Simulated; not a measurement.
AlN (model structure, started from the HgO type, Fm-3m, No. 225, 6 atoms in the cell), treated with PBE (plane waves, PAW).

Numerical settings: plane-wave cutoff 520 eV, 12×12×4 k mesh (along the axes of the cell as run), Fermi–Dirac smearing 0.01 eV, scalar-relativistic PAW data made under PBE.

Computed at the level's own relaxed cell.

```
CELL_PARAMETERS angstrom
      2.87836     0.00000     0.00000
     -1.43918     2.49273     0.00000
      0.00000     0.00000     7.05060
ATOMIC_POSITIONS crystal
  Al 0.33337 0.33337 0.50000
  Al 0.66663 0.00000 0.83333
  Al 0.00000 0.66663 0.16667
  N  0.33333 0.33333 0.00000
  N  0.66667 0.00000 0.33333
  N  0.00000 0.66667 0.66667
```

### Question
List the 15 lowest band energies at Γ above −25 eV (eV, relative to the valence band maximum), grouping those that round alike.

### Answer
At Γ: -17.36, -15.34 (×2), -6.13 (×2), -0.82 (×4), 0.00 (×3), 5.38, 6.38 (×2).

Note: the relaxation could raise the start's symmetry but not lower it, so the cell can be a saddle point.

A model structure was made by putting elements into a prototype or built by hand; it is no filed structure, need not be a known phase, and can be a saddle point held by its symmetry.
